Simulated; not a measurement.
System: interstitial H in monoclinic ZrO2 with all lengths changed by +1 % (charge state +1). Level of theory: PBE, PAW (plane waves to 420 eV).

Cell of 96 host sites held at the strained lattice (strain from the relaxed PBE one, atoms relaxed); the Γ point alone; Fermi-Dirac width 0.01 eV, spin-restricted; finite-size errors left in. Static, classical nuclei. The charge state is imposed; whether it is stable for some Fermi level was not computed. Sites that were not tried may lie lower.

Barriers: single points on a 2×2×2 k-point mesh shifted by half a step at the bands' geometries.

The step: a direct jump of one H atom. Atoms about the jump, Cartesian Å from the middle of the jump, before and after:

```json
[
 {"atom": "H1", "x0": "-0.10", "y0": "-0.41", "z0": "-0.36", "x1": "0.10", "y1": "0.41", "z1": "0.36"},
 {"atom": "O2", "x0": "0.85", "y0": "1.24", "z0": "0.11", "x1": "0.71", "y1": "1.14", "z1": "0.13"},
 {"atom": "O3", "x0": "0.29", "y0": "-1.19", "z0": "-0.84", "x1": "0.39", "y1": "-1.33", "z1": "-0.97"},
 {"atom": "Zr4", "x0": "2.26", "y0": "-0.13", "z0": "-0.65", "x1": "2.22", "y1": "-0.28", "z1": "-0.74"},
 {"atom": "O5", "x0": "-1.55", "y0": "0.91", "z0": "-1.62", "x1": "-1.58", "y1": "0.98", "z1": "-1.62"},
 {"atom": "O6", "x0": "1.33", "y0": "0.49", "z0": "-2.55", "x1": "1.33", "y1": "0.52", "z1": "-2.56"},
 {"atom": "Zr7", "x0": "-0.86", "y0": "2.47", "z0": "-0.24", "x1": "-0.98", "y1": "2.56", "z1": "-0.27"},
 {"atom": "O8", "x0": "-2.01", "y0": "0.84", "z0": "1.05", "x1": "-2.01", "y1": "0.86", "z1": "1.05"},
 {"atom": "Zr9", "x0": "-0.43", "y0": "-0.63", "z0": "-2.97", "x1": "-0.40", "y1": "-0.66", "z1": "-2.91"},
 {"atom": "O10", "x0": "-0.12", "y0": "-2.16", "z0": "1.70", "x1": "-0.08", "y1": "-2.12", "z1": "1.68"},
 {"atom": "Zr11", "x0": "-0.96", "y0": "-2.94", "z0": "-0.17", "x1": "-0.87", "y1": "-2.82", "z1": "-0.22"},
 {"atom": "O12", "x0": "0.38", "y0": "0.50", "z0": "2.80", "x1": "0.38", "y1": "0.52", "z1": "2.78"},
 {"atom": "Zr13", "x0": "-1.34", "y0": "-0.68", "z0": "2.48", "x1": "-1.35", "y1": "-0.68", "z1": "2.48"},
 {"atom": "O14", "x0": "-1.93", "y0": "-1.82", "z0": "-1.93", "x1": "-1.98", "y1": "-1.76", "z1": "-1.93"},
 {"atom": "O15", "x0": "2.81", "y0": "-1.68", "z0": "0.74", "x1": "2.81", "y1": "-1.74", "z1": "0.72"},
 {"atom": "Zr16", "x0": "1.62", "y0": "1.97", "z0": "2.03", "x1": "1.64", "y1": "2.00", "z1": "2.08"},
 {"atom": "O17", "x0": "-2.48", "y0": "-1.72", "z0": "0.75", "x1": "-2.46", "y1": "-1.71", "z1": "0.75"},
 {"atom": "O18", "x0": "3.24", "y0": "0.88", "z0": "1.03", "x1": "3.14", "y1": "0.85", "z1": "1.01"},
 {"atom": "Zr19", "x0": "-3.17", "y0": "-0.19", "z0": "-0.65", "x1": "-3.16", "y1": "-0.19", "z1": "-0.65"}
]
```

Give the saddle-point geometry and the barrier.


```csv
atom,x,y,z
H1,0.20,0.01,-0.23
O2,0.70,1.08,0.12
O3,0.26,-1.10,-0.81
Zr4,2.29,-0.21,-0.70
O5,-1.59,0.96,-1.63
O6,1.35,0.50,-2.56
Zr7,-0.92,2.50,-0.25
O8,-2.05,0.86,1.06
Zr9,-0.41,-0.62,-2.92
O10,-0.11,-2.15,1.71
Zr11,-0.91,-2.84,-0.19
O12,0.37,0.51,2.81
Zr13,-1.34,-0.67,2.47
O14,-1.95,-1.79,-1.92
O15,2.82,-1.71,0.73
Zr16,1.61,1.96,2.04
O17,-2.48,-1.71,0.76
O18,3.18,0.87,1.00
Zr19,-3.17,-0.18,-0.64
```
It lies 0.31 eV above the start and 0.30 eV above the end. The saddle point's order was not checked.
